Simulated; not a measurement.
InP under load (space group R3m), PBE with spin-orbit coupling, rigid bands. Condition of this run: biaxial stress in (111) of -1 GPa (compression positive) (the target of the relaxation). Band gap 0.55 eV, N_c = 3.22e17 cm⁻³ and N_v = 1.21e19 cm⁻³ at 300 K, conductivity masses of 0.0601 mₑ (electrons) and 0.450 mₑ (holes). Take k_BT = 0.02585 eV.

Q: A film of it is 8 nm thick. Estimate the confinement energies in an infinite well.

A: ħ²π²/(2m t²) = 0.376 eV·nm²/(m/mₑ × t²) gives 97.8 meV for electrons and 13.1 meV for holes, so the gap would widen to about 0.66 eV. Finite barriers and nonparabolic bands lower this, and with several valleys or bands the heaviest mass along the normal sets the lowest level, not this average. The masses here are also averaged over directions: under this stress holes are much lighter along [111] than in the (111) plane, so in a (111) film their confinement energy is well above this estimate.

Q: Find the intrinsic carrier density and the intrinsic Fermi level.

A: n_i = √(N_c N_v) exp(−E_g/2k_BT) = 1.97e18 × exp(−10.64) = 4.7e13 cm⁻³. The level lies (k_BT/2) ln(N_v/N_c) = 47 meV from mid-gap (positive towards the conduction band). Each 0.1 eV added to the gap lowers n_i by a factor of 6.9.

Q: What thermal injection velocity √(2k_BT/πm) limits a ballistic channel?

A: 2.19e7 cm/s for electrons and 8.02e6 cm/s for holes, a ratio of √(m_h/m_e) = 2.74, for dilute carriers and direction-averaged masses.

Rigid bands with the computed gap, which PBE puts far too low for InP, so the real intrinsic density is lower by orders of magnitude; masses take one relaxation time for all states. Geometry: cell and atoms relaxed with PBEsol.
